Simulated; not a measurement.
F on the 1x1 (001) surface of tetragonal WSi2 (cut with top plane Si), one in a 1x1 cell, energies for each (10.4 Å²). Energies are against ½ F2(g), without zero-point or thermal terms; symmetry held F laterally at its starting site, so only heights relaxed and a site needn't be a true minimum.

Level of theory: PBE (plane waves to 420 eV, PAW).

Which site binds most strongly?
A. bridge Si-Si (span 3.2 Å)
B. over W at depth 1.3 Å
C. top Si

C, top Si. Adsorption energies: top Si -4.31 eV; bridge Si-Si (span 3.2 Å) -2.84 eV; over W at depth 1.3 Å -2.45 eV.
